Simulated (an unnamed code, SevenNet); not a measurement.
## AlB2-type NbB2: properties by level of theory

```json
[
 {"level (code)": "SevenNet-0", "equilibrium lattice constant a (Å)": "3.115", "lattice parameter c (Å)": "3.340"},
 {"level (code)": "SevenNet-l3i5", "equilibrium lattice constant a (Å)": "3.121", "lattice parameter c (Å)": "3.338"},
 {"level (code)": "LDA (unnamed code)", "equilibrium lattice constant a (Å)": "3.076", "lattice parameter c (Å)": "3.272"},
 {"level (code)": "PBE (unnamed code)", "equilibrium lattice constant a (Å)": "3.110", "lattice parameter c (Å)": "3.325"},
 {"level (code)": "r²SCAN+rVV10 (unnamed code)", "equilibrium lattice constant a (Å)": "3.101", "lattice parameter c (Å)": "3.314"}
]
```

The unnamed code's density-functional and Hartree–Fock values are scalar-relativistic unless marked +SOC, with PAW data made under PBE.

The computed numbers hold no vibrational or temperature effects.

The unnamed code is a quantum-chemistry and plane-wave program.
